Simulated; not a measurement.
# Y on the 1x1 (100) surface of rock-salt TiN (cut with top plane N + Ti), one in a 2x2 cell, started at the site 'bridge N-Ti (span 2.1 Å)'

Host crystal: rock-salt TiN, a metal or without a clear band gap (PBE).

These are PBE (plane waves to 420 eV, PAW) values and carry that method's errors.

Set-up: 33 atoms, 6.5 Å thick at the start under the adsorbate (thin: gaps and levels are the slab's own); mesh 5x5x1; 0.1 eV smearing; dipole correction on; 16 atoms held, the rest relaxed; held to the start's symmetry, so lower structures may exist; no spin, no spin-orbit, no U, no dispersion correction. At the end it is bonded to N + 4 Ti. In PBE it is, or lies within 0.03 eV of, the lowest of the starts that converged.

```yaml
adsorption energy against an atom of hcp Y: 1.57 eV
work_function_of_the_top_face: 2.53 eV
change_of_the_work_function: -0.29 eV
change_of_the_step_from_the_bottom_to_the_top_vacuum_level_against_the_clean_slab: -0.35 eV
energy_released_by_relaxation: 1.69 eV
height of the binding atom over the mean of the host atoms within 0.3 Å of the top one: 2.295 Å
nearest_host_atoms_of_the_binding_atom: N at 2.17 Å, Ti at 3.19 Å, Ti at 3.20 Å
largest_move_of_a_host_atom: 0.14 Å
note: in the relaxation the adsorbate left its starting site by 1.0 Å
cost: very roughly 19 core-minutes
```

A negative adsorption energy means that the adsorbate is more stable on the surface than in its reference.
